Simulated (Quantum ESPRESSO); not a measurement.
A short convergence ladder for CsPbBr₃ (Pm-3m, 5 atoms in the cell)

```
CsPbBr3
1.0
    5.84065     0.00000     0.00000
    0.00000     5.84065     0.00000
    0.00000     0.00000     5.84065
Cs Pb Br
1 1 3
Cartesian
  0.00000   0.00000   0.00000
  2.92033   2.92033   2.92033
  2.92033   0.00000   2.92033
  0.00000   2.92033   2.92033
  2.92033   2.92033   0.00000
```

Base method: LDA (PW92), PseudoDojo standard norm-conserving (LDA) pseudopotentials (plane waves; Quantum ESPRESSO 7.5).

Base settings: ecutwfc = 60 Ry; occupations = smearing; smearing = fermi-dirac; degauss = 0.000734986 Ry; potentials = {Cs: Cs.upf, Pb: Pb.upf, Br: Br.upf}; K_POINTS = automatic 2 2 2 0 0 0; conv_thr = 1e-10 Ry; mixing_beta = 0.7.

**Zone-centre phonons against the cutoff**

In this ladder: occupations = fixed; smearing = default; degauss = default; nbnd = 28; ph.x.tr2_ph = 1e-14; ph.x.fildyn = dyn.G; ph.x.epsil = true; dynmat.x.fildyn = dyn.G; dynmat.x.asr = crystal.

The mesh stays at the base's 2×2×2, so the ladder's end is converged at best in the cutoff alone. This mesh gives the zone corner R, where the gap is smallest, far too much weight: ε∞ comes out several times too high, and the Born charges and frequencies aren't converged values either. Only their changes with the cutoff are of use here. Negative frequencies stand for imaginary ones.

Frequencies are those of the unrelaxed cell, without the LO-TO term of polar crystals.

Only quantities that move along the ladder and can be compared are tabulated; the gap is left out on so coarse a mesh.

```tsv
ecutwfc	highest zone-centre frequency (cm⁻¹)	lowest optical frequency (cm⁻¹)	largest Born charge (mean of the diagonal) (e)	mean ε∞
30 Ry	19.0	-17.0	5.607	16.797
36 Ry	56.3	-12.8	5.333	17.008
51 Ry	50.7	-11.2	5.257	17.044
60 Ry	50.7	-11.2	5.257	17.043
```

Coarsest ecutwfc that holds the largest Born charge (mean of the diagonal) within 0.01 e of the last step, with all finer ones: 51 Ry; the step before is off by 0.076 e.

Coarsest ecutwfc that holds the mean ε∞ within 0.01 of the last step, with all finer ones: 51 Ry; the step before is off by 0.036.

Coarsest ecutwfc that holds the highest zone-centre frequency within 10 cm⁻¹ of the last step, with all finer ones: 36 Ry; the step before is off by 32 cm⁻¹.

On the base run: the starting cell has typed, rounded lattice constants, without a prior relaxation at this level. Its lattice was rescaled by up to half a per cent.
